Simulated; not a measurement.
Start from CaMg₂Bi₂ (space group P-3m1, No. 164).

```xyz
5
Lattice="4.7347 0.0000 0.0000 -2.3673 4.1003 0.0000 0.0000 0.0000 7.5977" Properties=species:S:1:pos:R:3 pbc="T T T"
Ca     0.0000     0.0000     0.0000
Mg     2.3673     1.3668     2.8194
Mg     0.0000     2.7336     4.7783
Bi     0.0000     2.7336     1.8015
Bi     2.3673     1.3668     5.7962
```

Levels (PAW): PBEsol (420 eV, scalar-relativistic without spin-orbit coupling); HSE06 (420 eV, no spin-orbit coupling).

The geometry is relaxed with PBEsol.

| Quantity | Value |
|---|---|
| PBEsol band gap | 0.52 eV |

With HSE06 at the same geometry, the band gap grows by 0.597 eV, from 0.52 eV to 1.11 eV.

Single points use the geometry relaxed with PBEsol. With Bi present, leaving out spin-orbit coupling can change the band edges. Stability against distortions was not tested.
